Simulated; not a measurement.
(AlAs)7/(BeTe)7 zinc blende (110) superlattice on Ge (the substrate's cell is 0.3 % off cubic on its mesh, so the two in-plane strains differ), space group Pmm2.

The geometry comes from a PBE relaxation.

```xyz
28
Lattice="4.0777 0.0000 0.0000 0.0000 5.7507 0.0000 0.0000 0.0000 28.0560" Properties=species:S:1:pos:R:3 pbc="T T T"
Al     0.0000     0.1280     0.1055
As     2.0388     1.5323    -0.0505
Al     2.0388     2.9257     2.0089
As     0.0000     4.3601     2.0526
Al     0.0000     0.0621     4.0636
As     2.0388     1.4940     4.0471
Al     2.0388     2.9339     6.0753
As     0.0000     4.3639     6.0753
Al     0.0000     0.0621     8.0870
As     2.0388     1.4940     8.1035
Al     2.0388     2.9257    10.1417
As     0.0000     4.3601    10.0980
Al     0.0000     0.1280    12.0452
As     2.0388     1.5323    12.2011
Be     2.0388     2.7834    14.0730
Te     0.0000     4.2183    14.1806
Be     0.0000    -0.0483    16.1425
Te     2.0388     1.3690    16.1129
Be     2.0388     2.8183    18.1079
Te     0.0000     4.2422    18.1193
Be     0.0000    -0.0547    20.1033
Te     2.0388     1.3683    20.1033
Be     2.0388     2.8183    22.0986
Te     0.0000     4.2422    22.0873
Be     0.0000    -0.0483    24.0641
Te     2.0388     1.3690    24.0937
Be     2.0388     2.7834    26.1336
Te     0.0000     4.2183    26.0260
```

Level of theory: HSE06 (plane waves to 420 eV, PAW). Scalar-relativistic, without spin–orbit coupling; with elements this heavy it can move edges by tenths of an eV. Its k-point mesh 4×3×1, Fermi–Dirac width 0.01 eV. HSE06 ran on meshes of its own (4×3×1); its edges and gaps are taken over the mesh and over extra points off it, mostly where PBE has its edges.

Q: List the levels next to the gap at (0.500, 0.000, 0.000) of this cell's own (folded) zone, from the top of the valence band (the table ends after a fixed count of bands, which can cut a degenerate set).

A: 
```json
[
 {"band": "v4", "E − E_v (eV)": "-1.702"},
 {"band": "v3", "E − E_v (eV)": "-1.636"},
 {"band": "v2", "E − E_v (eV)": "-1.067"},
 {"band": "v1", "E − E_v (eV)": "-1.034"},
 {"band": "c1", "E − E_v (eV)": "2.133"},
 {"band": "c2", "E − E_v (eV)": "2.301"},
 {"band": "c3", "E − E_v (eV)": "2.524"},
 {"band": "c4", "E − E_v (eV)": "2.678"}
]
```
